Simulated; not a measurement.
## Carrier properties of AlP under load (space group F-43m)

Data:

```
AlP
1.0
    0.00000     2.72007     2.72007
    2.72007     0.00000     2.72007
    2.72007     2.72007     0.00000
Al P
1 1
Direct
  0.00000   0.00000   0.00000
  0.75000   0.75000   0.75000
```

Calculation: r2SCAN with spin-orbit coupling, rigid bands (plane waves, PAW). Condition of this run: hydrostatic pressure 2 GPa (the target of the relaxation). Cell: cell and atoms relaxed with r2SCAN, then loaded as said.

```yaml
band_gap: 1.87 eV
electron conductivity mass (300 K, dilute): 0.33 mₑ
hole conductivity mass (300 K, dilute): 0.68 mₑ
effective density of states N_c (300 K): 1.7e19 cm⁻³
effective density of states N_v (300 K): 5.8e19 cm⁻³
density_of_states_mass_electrons: 0.76 mₑ
density_of_states_mass_holes: 1.74 mₑ
Seebeck coefficient, n-type 1e19 cm⁻³, 300 K: -262 μV/K
best n-type power factor at 300 K for τ = 10 fs (best axis; densities from 1e16 to 1e21 cm⁻³ tried, whether or not they can be reached): 7.8 μW/(cm·K²) at 1e20 cm⁻³
Seebeck coefficient, p-type 1e19 cm⁻³, 300 K: 397 μV/K
best p-type power factor at 300 K for τ = 10 fs (best axis; densities from 1e16 to 1e21 cm⁻³ tried, whether or not they can be reached): 22 μW/(cm·K²) at 3e20 cm⁻³
```

Rigid bands; masses and Seebeck coefficients take one relaxation time τ for all states and one kind of carrier; polarons and phonon drag are left out.
